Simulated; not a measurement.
The reference is FeS₂ (space group Pa-3, No. 205; non-magnetic).

```
CELL_PARAMETERS angstrom
      5.40285     0.00000     0.00000
      0.00000     5.40285     0.00000
      0.00000     0.00000     5.40285
ATOMIC_POSITIONS crystal
  Fe 0.00000 0.00000 0.00000
  Fe 0.50000 0.50000 0.00000
  Fe 0.00000 0.50000 0.50000
  Fe 0.50000 0.00000 0.50000
  S  0.38500 0.38500 0.38500
  S  0.88500 0.11500 0.61500
  S  0.61500 0.88500 0.11500
  S  0.11500 0.61500 0.88500
  S  0.61500 0.61500 0.61500
  S  0.11500 0.88500 0.38500
  S  0.38500 0.11500 0.88500
  S  0.88500 0.38500 0.11500
```

All numbers come from r2SCAN (PAW; 500 eV plane waves; no SOC).

Before the change:

| Quantity | Value |
|---|---|
| Pressure | 0.01 GPa |

Perturbation: every lattice vector is shortened by 1.23 %; the atoms relax in the strained cell.

Problem. What does the calculation give for the energy relative to the base and pressure after the change?

Solution. The energy increases by 9.1 meV/atom; the pressure rises by 6.31 GPa (0.01 GPa → 6.32 GPa).

No phonon test of stability was made. Seeded moments were not kept for the base. All final runs are without spin polarisation.
